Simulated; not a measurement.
F on the 1x1 (110) surface of IrAl (cut with top plane Al + Ir), one in a 1x1 cell, energies for each (12.9 Å²). Energies are against ½ F2(g), without zero-point or thermal terms; each row is named by its start.

Host crystal: IrAl, a metal or without a clear band gap (PBE).

Level of theory: PBE (plane waves to 420 eV, PAW).

Model: 9-atom slab, 6.6 Å thick at the start under the adsorbate (thin: gaps and levels are the slab's own), 10x8x1 mesh, Fermi-Dirac 0.1 eV, dipole correction, 4 atoms held, the rest relaxed; each run with such symmetry as its start has; no spin, no spin-orbit, no U, no dispersion correction.

A negative adsorption energy means that the adsorbate is more stable on the surface than in its reference. Starts that drift may end in the same place. Heights count from the host atoms within 0.3 Å of the top one.

| starting site | E_ads (eV) | height (Å) | nearest host atom (Å) | bonded to | Δ work function (eV) | lateral drift (Å) |
|---|---|---|---|---|---|---|
| top Al | -3.12 | 1.68 | Al 1.68 | Al | 3.00 | 0.0 |
| top Ir | -2.22 | 1.96 | Ir 1.98 | Ir | 2.59 | 0.0 |
| hollow Al-Ir-Ir | -3.17 | 1.56 | Al 1.70 | Al | 2.39 | 0.9 |
| hollow Al-Al-Ir | -3.20 | 1.26 | Al 2.02 | 2 Al | 0.27 | 0.0 |
